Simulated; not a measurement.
Structures of equal composition on the (100) surface of rock-salt TaC: Ru on all Ta sites of the second plane; Ru on all Ta sites of the top plane. The slabs share one bottom face, and each structure is named by its start. These are constructed structures in small cells; real faces may alloy, dewet or reconstruct in larger ones, and not all known structures of the face are among them. Slabs of about 11 Å with all that they carry, Fermi-Dirac smearing of 0.1 eV. Bottom of the slabs: a bare face, its two planes held. Relaxed from the named starts with such symmetry as they have, on meshes of like density; energies extrapolated to zero smearing; no spin-orbit coupling, no U. Spin-polarised runs, if any, are marked in brackets, and their order is one that fits the cell; the others ran without spin.

Host crystal: rock-salt TaC, a metal or without a clear band gap (PBE).

Calculation: r2SCAN, at the PBE geometry (plane waves to 500 eV, PAW).

Q: Put the candidates in order of energy per 1x1 cell, lowest first, for r2SCAN, at the PBE geometry.

A: Ru on all Ta sites of the second plane (0.000 eV), Ru on all Ta sites of the top plane (1.029 eV)
